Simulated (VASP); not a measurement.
# PtS2: transverse stress against strain

PtS2 (1T layered, P-3m1, 22.632 Å³/atom and stress up to 0.10 GPa in the relaxed cell, c along z) under an equal strain ε along x and y, with z held. PBE in VASP (plane waves, PAW), 480 eV, 10×10×6 Γ-centred mesh, Gaussian smearing 0.05 eV; ions are relaxed, or left where forces stay under 0.02 eV/Å, within the symmetry of each cell. Against the start cell, which lies near the measured one, the relaxed cell differs by 24.1 % in volume and 21.8 % in c; the values below rest on it. Stress is positive for a compressed cell.

Here s stands for strain and y for stress zz.

```csv
strain (%),stress zz (GPa)
-3.00,?
-1.50,0.18
-1.00,0.13
-0.50,0.10
0.00,0.10
0.50,0.02
1.00,0.00
1.50,-0.02
```

Taking a straight line for y over the 7 complete rows: Means: s 0, y 0.073. About the means, the sum of products is -0.47000 and the sum of squares of s is 7.0000; the slope is their ratio. Least squares gives y = 0.073 - 0.0671·s. Residuals (row less fit): 0.006, -0.010, -0.007, 0.027, -0.019, -0.006, 0.008; standard error 0.017 (degrees of freedom: 5). The flat stretch from -0.50 to 0.00 and the drop after it are numerical scatter, such as small forces left on the ions give, and no feature of the material. The slope gives the elastic constant 2C13 = 6.7 ± 0.6 GPa (± standard error of the fit, which holds the terms cut off).

Problem. Estimate the missing y (s = -3.00); what did the run itself give?

Solution. y = 0.073 - 0.0671 × (-3.0) = 0.274 GPa. The calculation gives 0.33 GPa, 0.056 GPa above the prediction (16.0 % of the range of y in the table). The row lies outside the fitted rows, so this is an extrapolation. From the scatter of the fitted rows alone, a prediction at this place has a standard error of 0.026 GPa, so the miss is 2.2 times that.

A polynomial of degree 2 through the 12 other runs of the series gives 0.33 there, so most of the miss is curvature that the fit leaves out. Spin-orbit coupling is left out, which can shift these values for the heavy elements here. For PtS2: without a dispersion term in the relaxation, distances and binding between the weakly bound layers, chains or molecules are unreliable, and so is what depends on them. Rows are the converged runs of the series near zero and its far end.
